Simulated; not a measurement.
Consider PtSe2 in the CdI2 type structure (space group P-3m1, No. 164; a = 3.731 Å, c = 5.256 Å; layered, stacked along the Cartesian z axis).

Structures relaxed with the program, r2SCAN+rVV10, PAW, cutoff 500 eV, without spin-orbit coupling.

Base:

Simulated powder pattern, Cu Kα1, λ = 1.54056 Å (kinematic, ideal powder, no thermal factors, no anomalous dispersion; the 14 strongest lines at most, above 2 %, up to 2θ = 90°):

```tsv
2θ (°)	I/Imax (%)	hkl
16.85	55	(001)
27.59	18	(100)
32.50	100	(101)
44.40	57	(102)
48.78	36	(110)
51.98	19	(111)
59.85	18	(021)
60.02	18	(013)
68.07	16	(022)
71.78	3.8	(004)
74.19	6.0	(113)
80.72	15	(211)
80.87	7.9	(203)
88.14	17	(212)
```

Modification: cell and atoms relaxed at a pressure of 22.5 GPa.

Predict the new powder pattern.


Simulated powder pattern, Cu Kα1, λ = 1.54056 Å (kinematic, ideal powder, no thermal factors, no anomalous dispersion; the 14 strongest lines at most, above 2 %, up to 2θ = 90°):

| 2θ (°) | I/Imax (%) | hkl |
|---|---|---|
| 20.44 | 24 | (001) |
| 28.21 | 18 | (100) |
| 35.09 | 100 | (101) |
| 49.93 | 36 | (110) |
| 51.00 | 41 | (012) |
| 54.50 | 12 | (111) |
| 58.34 | 2.6 | (200) |
| 62.49 | 19 | (021) |
| 64.32 | 4.0 | (003) |
| 71.67 | 6.5 | (013) |
| 74.15 | 14 | (202) |
| 80.29 | 2.2 | (210) |
| 83.93 | 17 | (211) |
| 85.58 | 11 | (113) |

The indices refer to the base's conventional cell; one index is shown for lines that coincide.

Load acts through the strain it causes; cell and atoms are relaxed under it. No phonon test of stability was made. No other phases were tried under pressure. The final runs are not spin-polarised.
